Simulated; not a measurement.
# ZrSiO4: pressure series

Take ZrSiO4 (space group I4_1/amd, No. 141) as the base.

```
CELL_PARAMETERS angstrom
     -3.33879     3.33879     3.01197
      3.33879    -3.33879     3.01197
      3.33879     3.33879    -3.01197
ATOMIC_POSITIONS crystal
  O  0.13587 0.31965 0.81621
  O  0.61413 0.93035 0.68379
  O  0.24656 0.93035 0.31621
  O  0.50344 0.31965 0.18379
  O  0.68035 0.86413 0.18379
  O  0.06965 0.75344 0.68379
  O  0.06965 0.38587 0.31621
  O  0.68035 0.49656 0.81621
  Si 0.50000 0.50000 0.00000
  Si 0.25000 0.75000 0.50000
  Zr 0.75000 0.25000 0.50000
  Zr 0.00000 0.00000 0.00000
```

Cell and atoms are relaxed at each pressure.

Method: PBE/PAW, scalar-relativistic without spin-orbit coupling, earlier PAW set.

Notes on the quantities. enthalpy: H = E + PV relative to the base's energy.

```tsv
variant	c/a ratio	enthalpy	shortest interatomic distance
base	0.902	–	1.639 Å
pressure 7 GPa	0.907	+0.48 eV/atom	1.627 Å
pressure 15 GPa	0.911	+1.01 eV/atom	1.615 Å
pressure 50 GPa	0.917	+3.19 eV/atom	1.571 Å
pressure 100 GPa	0.919	+5.99 eV/atom	1.528 Å
```

Load acts through the strain it causes; cell and atoms are relaxed under it. No phonon test of stability was made. Competing high-pressure phases were not computed.
